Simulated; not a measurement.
Input and output of a self-consistent single point for LuHg (P4mm, 2 atoms in the cell) (unnamed code).

Method of the run: LDA (PW92), harder PAW files (source: dft) made with PBE (plane waves; the unnamed code).

The change in words: lattice scaled by 0.98; basis.ecutwfc: 420 eV → 380 eV; hamiltonian.pseudopotentials: {kind: paw} (the program's default PAW files) → {kind: paw, source: dft}. Reference geometry:
```yaml
crystal:
  lattice:
    - [3.62808, 0.00000, 0.00000]
    - [0.00000, 3.62808, 0.00000]
    - [0.00000, 0.00000, 3.62808]
  atoms:
    - { symbol: Lu, position: [0.50000, 0.50000, 0.51378] }
    - { symbol: Hg, position: [0.00000, 0.00000, 0.00000] }
```

Reference input (self-consistent single point, DFT, LDA (PW92), plane waves, default PAW files made with PBE): basis.ecutwfc = 420 eV; kpoints.mp_grid.grid = 9 9 9; hamiltonian.xc = lda; hamiltonian.pseudopotentials = {kind: paw} (the program's default PAW files); scf.occupations.method = gaussian; scf.occupations.width = 0.1 eV. This run's input differs from it in these lines:

Unnamed-code input:
```diff
@@ -3,5 +3,5 @@
   lattice:
-    - [3.628080, 0.000000, 0.000000]
-    - [0.000000, 3.628080, 0.000000]
-    - [0.000000, 0.000000, 3.628080]
+    - [3.555518, 0.000000, 0.000000]
+    - [0.000000, 3.555518, 0.000000]
+    - [0.000000, 0.000000, 3.555518]
   atoms:
@@ -10,3 +10,3 @@
 basis:
-  ecutwfc: 420.0 eV
+  ecutwfc: 380.0 eV
 kpoints:
@@ -15,3 +15,3 @@
   xc: lda
-  pseudopotentials: { kind: paw }
+  pseudopotentials: { kind: paw, source: dft }
 scf:
```

Log, with long lists cut:

```
SCF iter   1: F=—  HF=-28058.774550 eV  |F-HF|=—  |Δ(HF+E_count)|=         —  Δρ=1.54e-1  dr2=1.77e1  ethr=3.10e-3  ⟨swp⟩=6.0  Hψ=9944  notcnv=0
all-band conjugate gradients solve this SCF's bands
preconditioner: auto → Kerker (q_TF=auto, 2.729 Å⁻¹)
SCF iter   2: F=—  HF=-28054.959697 eV  |F-HF|=—  |Δ(HF+E_count)|=    3.81e0  Δρ=3.99e-2  dr2=1.33e0  ethr=3.10e-3  ⟨swp⟩=3.2  Hψ=4968  notcnv=0
   [... lines left out ...]
SCF iter   6: F=—  HF=-28054.470636 eV  |F-HF|=—  |Δ(HF+E_count)|=   2.80e-4  Δρ=7.93e-4  dr2=1.53e-4  ethr=5.11e-6  ⟨swp⟩=2.2  Hψ=3321  notcnv=0
SCF iter   7: F=—  HF=-28054.470552 eV  |F-HF|=—  |Δ(HF+E_count)|=   8.39e-5  Δρ=1.38e-4  dr2=1.30e-5  ethr=3.41e-7  ⟨swp⟩=2.2  Hψ=3612  notcnv=0
SCF iter   8: F=—  HF=-28054.470543 eV  |F-HF|=—  |Δ(HF+E_count)|=   9.50e-6  Δρ=2.17e-5  dr2=1.76e-7  ethr=2.90e-8  ⟨swp⟩=2.0  Hψ=3101  notcnv=0
SCF iter   9: F=-28054.470543 eV  HF=-28054.470543 eV  |F-HF|=7.38e-9  |Δ(HF+E_count)|=   2.95e-8  Δρ=5.44e-6  dr2=1.44e-8  ethr=2.22e-10  ⟨swp⟩=7.2  Hψ=9819  notcnv=0
SCF 1 converged in 9 iterations: F = -28054.470543 eV  dr2 = 1.44e-8
Free energy (F): -28054.470543 eV
Internal energy: -28054.462828 eV  (E = F + TS)
E sigma→0 (E₀):  -28054.466685 eV
Entropy (-TS):   -0.007715 eV (-3.858 meV/atom)
Fermi energy:    17.367732 eV
--- Forces (eV/Å), atoms counted from 1 ---
  atom   1  Lu     0.00000000     0.00000000    -0.15992713
  atom   2  Hg    -0.00000000     0.00000000     0.15988307
--- Stress (GPa, compression-positive) ---
        0.946663       0.000000      -0.000000
        0.000000       0.946663       0.000000
       -0.000000       0.000000       0.835238
  P = ⅓ Tr σ = 0.9095 GPa (9.095 kbar)
  The stress holds the Pulay correction. Without it, at fixed plane waves, as pw.x and ABINIT print it: P = -218.4302 GPa
```

The run converged in 9 iterations. Against the reference run the pressure goes from -5.31 to 0.91 GPa and the largest force goes from 0.088 to 0.160 eV/Å.

The starting cell comes from a database of computed structures (which also holds hypothetical and non-ambient phases and stackings), without a prior relaxation at this level. Its lattice was rescaled by up to half a per cent. One atom was moved a little off its site on purpose. For this run, on top of that: lattice scaled by 0.98. The unnamed code's pressure includes its estimate of the finite-basis (Pulay) stress. Without the estimate this run gives -218.43 GPa. The cutoff lies far below the one recommended for these files, so the energy, pressure and forces aren't converged: the Pulay estimate is far larger than the pressure left after it, and the changes against the reference run mix the effect of compression with basis-set error and the change of PAW files.
